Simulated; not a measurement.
**PbTe: biaxial strain +0.83 %, plane normal [111], relaxed out of plane**

Consider PbTe in the rock salt structure (space group Fm-3m, No. 225; a = 6.442 Å). Axes: x, y, z lie along the cube axes.

Perturbation: tensile biaxial strain of 0.83 % in the plane normal to [111], as in epitaxy on a mismatched substrate; the out-of-plane cell vector and the atoms relax.

Level of theory: PBEsol, PAW, cutoff 420 eV, spin-orbit coupling left out. k-mesh 9×9×9 (Γ-centred); smearing 0.05 eV (Fermi–Dirac).

* **Volume per atom**: 33.68 Å³ (base 33.42 Å³)
* **Shortest interatomic distance**: 3.230 Å (base 3.221 Å)
* **Energy relative to the base (free energy F)**: +0.9 meV/atom
* **Band gap**: 0.55 eV (base 0.65 eV)
* **Gap character**: indirect, L → T
* **Electron mass**: 0.28 mₑ along k, 0.097 mₑ across (at T) (base 0.26 mₑ along k, 0.098 mₑ across (at L))
* **Out-of-plane strain**: -0.88 %
* **Ratio −ε⊥/ε∥**: 1.06
* **Mean in-plane stress (compression positive)**: -0.5 GPa

With Pb and Te present, leaving out spin-orbit coupling can change the band edges. Effective masses come from finite differences of ±0.01 Å⁻¹. Along k means along the line from Γ to the band edge. Whether these cells are dynamically stable was not tested. Labels are those of the standard path for the cell's own space group.
